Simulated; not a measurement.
## Relaxation of the atoms of SrO (Fm-3m, 2 atoms in the cell) at several settings

```
CELL_PARAMETERS angstrom
      0.00000     2.60316     2.60316
      2.60316     0.00000     2.60316
      2.60316     2.60316     0.00000
ATOMIC_POSITIONS crystal
  Sr 0.50000 0.50000 0.50000
  O  0.00000 0.00000 0.00000
```

Base: revPBE, PAW files made with PBE run with an electronic-structure code. Its settings: basis.ecutwfc = 420 eV; kpoints.mp_grid.grid = 7 7 7; hamiltonian.xc = revpbe; hamiltonian.pseudopotentials = {kind: paw} (the program's default PAW files); scf.occupations.method = gaussian; scf.occupations.width = 0.02 eV. Starting volume 17.64 Å³ per atom.

Each line gives the change from the base single point and the result:

- atoms moved at random; relax: default → atoms; relax.f_tol: default → 0.03 eV/Å: pressure 1.61 GPa; largest force (vector length) 0.026 eV/Å; relaxation steps 2; free energy against the base single point 0.1 meV/atom.
- atoms moved at random; relax: default → atoms; relax.f_tol: default → 0.1 eV/Å: pressure 1.63 GPa; largest force (vector length) 0.061 eV/Å, already below the tolerance at the displaced start, so the atoms ended where they began; relaxation steps counted 2; free energy against the base single point 0.5 meV/atom.

The starting cell comes from a database of computed structures (which also holds hypothetical and non-ambient phases and stackings), without a prior relaxation at this level. Its lattice was rescaled by a random factor within 2.5 % of one. The program's pressure includes its estimate of the finite-basis (Pulay) stress.

Left out of this page: 1 run of the series outside the window shown, repeating another row's setting, or not comparable.

Keys are those of the program.
